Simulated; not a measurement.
# Response to strain in La3Se4

Base system: La$_{3}$Se$_{4}$ (space group I-43d, No. 220; a = 8.950 Å). Axes: x, y, z lie along the cube axes.

Strains are applied to the cell and any free atomic positions relax; under stress the whole cell relaxes.

Level of theory: DFT with PBEsol, PAW potentials and a 420 eV plane-wave cutoff, no spin-orbit coupling.

Notes on the quantities. energy relative to the base: free energy F.

```csv
variant,shortest interatomic distance,energy relative to the base
base,3.036 Å,0 meV/atom
uniaxial strain ε_zz = −4.11 %,?,?
uniaxial strain ε_zz = −3.22 %,?,+11 meV/atom
"uniaxial stress, 8 GPa compression along x",2.881 Å,+49 meV/atom
"uniaxial stress, 0.5 GPa tension along z",3.029 Å,+0.2 meV/atom
```

Q: Some entries are withheld; estimate them.

A: 
- uniaxial strain ε_zz = −4.11 %, shortest interatomic distance: 2.942 Å
- uniaxial strain ε_zz = −4.11 %, energy relative to the base: +19 meV/atom
- uniaxial strain ε_zz = −3.22 %, shortest interatomic distance: 2.963 Å

Without a gap, meshes like the base's 6×6×6 leave anisotropic stresses uncertain by several tenths of a GPa, and small strain energies with them. Beyond what the load breaks, stability against distortions was not tested. The final runs are not spin-polarised.
